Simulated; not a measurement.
# ZnSe under load (space group P6_3mc): band-edge transport data

Input:

```
CELL_PARAMETERS angstrom
      3.98570     0.00000     0.00000
     -1.99285     3.45172     0.00000
      0.00000     0.00000     6.47140
ATOMIC_POSITIONS crystal
  Zn 0.33333 0.66667 0.99941
  Zn 0.66667 0.33333 0.49941
  Se 0.33333 0.66667 0.37559
  Se 0.66667 0.33333 0.87559
```

Level of theory: PBEsol with spin-orbit coupling, rigid bands (plane waves, PAW). Condition of this run: uniaxial stress zz = 1 GPa (compression positive) (the target of the relaxation). Geometry: cell and atoms relaxed with PBEsol, then loaded as said.

band gap: 1.21 eV
electron conductivity mass (300 K, dilute): 0.108 (x), 0.108 (y), 0.098 (z) mₑ
hole conductivity mass (300 K, dilute): 0.84 (x), 0.84 (y), 0.90 (z) mₑ
effective density of states N_c (300 K): 8.2e17 cm⁻³
effective density of states N_v (300 K): 2.3e19 cm⁻³
density-of-states mass, electrons: 0.102 mₑ
density-of-states mass, holes: 0.95 mₑ
Seebeck coefficient, n-type 1e19 cm⁻³, 300 K: -67 μV/K
Seebeck coefficient, p-type 1e19 cm⁻³, 300 K: 309 μV/K
best p-type power factor at 300 K for τ = 10 fs (best axis; densities from 1e16 to 1e21 cm⁻³ tried, whether or not they can be reached): 5.8 μW/(cm·K²) at 1e20 cm⁻³

Rigid bands; masses and Seebeck coefficients take one relaxation time τ for all states and one kind of carrier; polarons and phonon drag are left out.
